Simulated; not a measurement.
The reference is AlAs in the zinc blende structure (space group F-43m, No. 216; a = 5.674 Å).

Modification: full substitution As → N, then cell and atoms are relaxed.

Levels (PAW, earlier PAW set): PBEsol (420 eV, without spin-orbit coupling); r2SCAN (500 eV, no spin-orbit coupling); HSE06 (420 eV, no SOC); PBEsol+SOC (420 eV, spin-orbit coupling included); HSE06+SOC (420 eV, with spin-orbit coupling).

One geometry, relaxed with PBEsol, under each level:

Notes on the quantities. hole mass: degenerate bands, along [100].

The valence-band top lists the three highest levels at Γ (Kramers pairs under SOC), from the VBM.

| level | band gap | lowest conduction level above the VBM at special points | valence-band top at Γ | electron mass | hole mass | pressure |
|---|---|---|---|---|---|---|
| PBEsol | 3.19 eV | X 3.19 eV; Γ 4.06 eV; U 5.04 eV; K 5.04 eV | – | 0.52 mₑ along k, 0.32 mₑ across (at X) | – | 0.00 GPa |
| r2SCAN | 3.93 eV | X 3.93 eV; Γ 4.79 eV; U 5.81 eV; K 5.81 eV | – | 0.51 mₑ along k, 0.33 mₑ across (at X) | – | -1.12 GPa |
| HSE06 | ? | ? | – | – | – | – |
| PBEsol+SOC | 3.19 eV | X 3.19 eV; Γ 4.05 eV; U 5.03 eV; K 5.03 eV | 0.00, 0.00, -0.02 eV | 0.52 mₑ along k, 0.32 mₑ across (at X) | 0.42, 1.4 mₑ (at Γ) | -0.01 GPa |
| HSE06+SOC | ? | ? | ? | – | – | – |

Problem. Give the withheld HSE06 and HSE06+SOC results.

Solution. 
- HSE06, band gap: 4.55 eV
- HSE06, lowest conduction level above the VBM at special points: X 4.55 eV; Γ 5.50 eV; U 6.48 eV
- HSE06+SOC, band gap: 4.54 eV
- HSE06+SOC, lowest conduction level above the VBM at special points: X 4.54 eV; Γ 5.49 eV; U 6.48 eV
- HSE06+SOC, valence-band top at Γ: 0.00, 0.00, -0.02 eV

Single points use the geometry relaxed with PBEsol. Their cutoffs differ, which shifts pressures a little. HSE06 was sampled on its mesh, a few special points and the semilocal edge points, so its gap is an upper bound. Differences between runs with and without spin-orbit coupling are approximate. Masses are band curvatures over ±0.01 Å⁻¹ around the edge. Along k means along the line from Γ to the band edge. Stability against distortions was not tested. This is not the structure that AlN has at room temperature and ambient pressure.
